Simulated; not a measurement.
A 64-atom cell of N on the C site + N on the C site in diamond, charge +1, off equilibrium (a step of a relaxation). The numbers are results of PBE, PAW (plane waves to 420 eV), not measurements. 2×2×2 shifted k-points, spin-polarised from a moment of 1 μB. The relaxation began from the geometry relaxed at the charge before, with small random moves.

```
64
Lattice="7.143 0.000 0.000 0.000 7.143 0.000 0.000 0.000 7.143" Properties=species:S:1:pos:R:3 pbc="T T T"
N     -0.194    -0.213    -0.207
C      0.034     1.823     1.815
N      1.092     1.092     1.111
C      0.908     2.709     2.743
C      1.787     0.084     1.794
C      1.830     1.779     0.056
C      2.712     0.877     2.735
C      2.714     2.715     0.863
C     -0.030    -0.008     3.559
C      0.018     1.729     5.361
C      0.886     0.893     4.503
C      0.877     2.650     6.245
C      1.751    -0.026     5.387
C      1.817     1.819     3.569
C      2.637     0.911     6.280
C      2.684     2.681     4.472
C      0.003     3.542     0.025
C      0.018     5.356     1.788
C      0.926     4.451     0.895
C      0.859     6.280     2.660
C      1.818     3.564     1.780
C      1.785     5.373    -0.028
C      2.689     4.481     2.677
C      2.634     6.293     0.891
C      0.013     3.580     3.581
C      0.030     5.320     5.337
C      0.895     4.463     4.454
C      0.869     6.218     6.219
C      1.789     3.566     5.361
C      1.783     5.367     3.567
C      2.668     4.473     6.255
C      2.678     6.255     4.470
C      3.602    -0.016     0.001
C      3.584     1.814     1.764
C      4.440     0.904     0.888
C      4.484     2.679     2.677
C      5.366     0.013     1.727
C      5.389     1.729    -0.010
C      6.274     0.856     2.654
C      6.269     2.628     0.889
C      3.588     0.007     3.577
C      3.568     1.788     5.369
C      4.460     0.886     4.460
C      4.473     2.668     6.247
C      5.311     0.019     5.342
C      5.373     1.784     3.570
C      6.240     0.832     6.260
C      6.254     2.666     4.466
C      3.581     3.580     0.009
C      3.573     5.368     1.777
C      4.461     4.457     0.891
C      4.479     6.251     2.667
C      5.373     3.570     1.786
C      5.309     5.354    -0.020
C      6.255     4.474     2.671
C      6.247     6.206     0.804
C      3.584     3.575     3.574
C      3.568     5.355     5.355
C      4.468     4.464     4.455
C      4.439     6.250     6.207
C      5.363     3.559     5.356
C      5.360     5.360     3.560
C      6.211     4.441     6.242
C      6.225     6.214     4.438
```

Q: Which atoms (counted from 1) feel the largest forces, and how much energy is released by the end of this relaxation?

A: 
```
atom     Fx     Fy     Fz  size (eV/Å)
----  -----  -----  -----  -----------
N1     2.40   1.47   1.82         3.35
N3    -1.96  -0.72  -2.49         3.25
C5     0.75  -1.95   1.58         2.62
C33   -2.32   1.00  -0.29         2.54
C15    1.63  -1.88  -0.20         2.49
```
Relaxation lowers the energy by 1.52 eV.
